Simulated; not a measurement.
We consider antiferromagnetic (type II) rock-salt FeO, described by RPBE (plane waves, PAW).

Settings: plane-wave cutoff 520 eV, 14×14×14 k mesh, Fermi–Dirac smearing 0.01 eV, spin-polarised with opposed moments, scalar-relativistic PAW data made under PBE.

The cell is scaled about its equilibrium volume:

Shape and atoms are relaxed at each volume.

```csv
V (Å³/atom),P (GPa),c (Å),a (Å)
9.645,6.88,8.214,2.852
9.846,3.27,8.227,2.879
10.047,0.00,8.240,2.906
10.248,-2.96,8.256,2.932
10.449,-5.64,8.273,2.958
```

Note: the gap of the solid is closed in this run; this level leaves the solid without a gap, although one is measured; the bulk modulus comes from volumes at which shape and atoms were relaxed.
